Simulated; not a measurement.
Start of a relaxation of (SiC)1/(AlN)19 zinc blende (110) superlattice on SiC (AlN held in this type, which need not be the stable form):

```
CELL_PARAMETERS angstrom
      3.09705     0.00000     0.00000
      0.00000     4.37979     0.00000
      0.00000     0.00000    31.19894
ATOMIC_POSITIONS crystal
  Si 0.00000 0.00000 0.00000
  C  0.50000 0.25000 0.00000
  Al 0.50000 0.50000 0.04983
  N  0.00000 0.75000 0.04983
  Al 0.00000 0.00000 0.09985
  N  0.50000 0.25000 0.09985
  Al 0.50000 0.50000 0.14987
  N  0.00000 0.75000 0.14987
  Al 0.00000 0.00000 0.19988
  N  0.50000 0.25000 0.19988
  Al 0.50000 0.50000 0.24990
  N  0.00000 0.75000 0.24990
  Al 0.00000 0.00000 0.29992
  N  0.50000 0.25000 0.29992
  Al 0.50000 0.50000 0.34994
  N  0.00000 0.75000 0.34994
  Al 0.00000 0.00000 0.39996
  N  0.50000 0.25000 0.39996
  Al 0.50000 0.50000 0.44998
  N  0.00000 0.75000 0.44998
  Al 0.00000 0.00000 0.50000
  N  0.50000 0.25000 0.50000
  Al 0.50000 0.50000 0.55002
  N  0.00000 0.75000 0.55002
  Al 0.00000 0.00000 0.60004
  N  0.50000 0.25000 0.60004
  Al 0.50000 0.50000 0.65006
  N  0.00000 0.75000 0.65006
  Al 0.00000 0.00000 0.70008
  N  0.50000 0.25000 0.70008
  Al 0.50000 0.50000 0.75010
  N  0.00000 0.75000 0.75010
  Al 0.00000 0.00000 0.80012
  N  0.50000 0.25000 0.80012
  Al 0.50000 0.50000 0.85014
  N  0.00000 0.75000 0.85014
  Al 0.00000 0.00000 0.90015
  N  0.50000 0.25000 0.90015
  Al 0.50000 0.50000 0.95017
  N  0.00000 0.75000 0.95017
```

The numbers are results of PBE (plane waves to 420 eV, PAW), not measurements. Spin–orbit coupling is left out. Its k-point mesh 8×6×1, Fermi–Dirac width 0.01 eV.

Held fixed: cell quantities a, b, angles; free forces relaxed under 0.02 eV/Å.

### Question
What does it relax into, and how much energy is released?

### Answer
The energy falls by 0.271 eV, and the end has space group Pmm2, which the start had and the run cannot lower.

```
CELL_PARAMETERS angstrom
      3.09705     0.00000     0.00000
      0.00000     4.37979     0.00000
      0.00000     0.00000    31.19168
ATOMIC_POSITIONS crystal
  Si 0.00000 0.98640 0.00000
  C  0.50000 0.21399 0.00000
  Al 0.50000 0.49079 0.04944
  N  0.00000 0.75064 0.04836
  Al 0.00000 0.00189 0.09935
  N  0.50000 0.25211 0.10041
  Al 0.50000 0.50135 0.14995
  N  0.00000 0.75240 0.14941
  Al 0.00000 0.00152 0.19965
  N  0.50000 0.25247 0.19992
  Al 0.50000 0.50140 0.24987
  N  0.00000 0.75254 0.24973
  Al 0.00000 0.00144 0.29981
  N  0.50000 0.25249 0.29988
  Al 0.50000 0.50142 0.34990
  N  0.00000 0.75252 0.34987
  Al 0.00000 0.00143 0.39992
  N  0.50000 0.25250 0.39993
  Al 0.50000 0.50143 0.44996
  N  0.00000 0.75251 0.44996
  Al 0.00000 0.00143 0.50000
  N  0.50000 0.25250 0.50000
  Al 0.50000 0.50143 0.55004
  N  0.00000 0.75251 0.55004
  Al 0.00000 0.00143 0.60008
  N  0.50000 0.25250 0.60007
  Al 0.50000 0.50142 0.65010
  N  0.00000 0.75252 0.65013
  Al 0.00000 0.00144 0.70019
  N  0.50000 0.25249 0.70012
  Al 0.50000 0.50140 0.75013
  N  0.00000 0.75254 0.75027
  Al 0.00000 0.00152 0.80035
  N  0.50000 0.25247 0.80008
  Al 0.50000 0.50135 0.85005
  N  0.00000 0.75240 0.85059
  Al 0.00000 0.00189 0.90065
  N  0.50000 0.25211 0.89959
  Al 0.50000 0.49079 0.95056
  N  0.00000 0.75064 0.95164
```
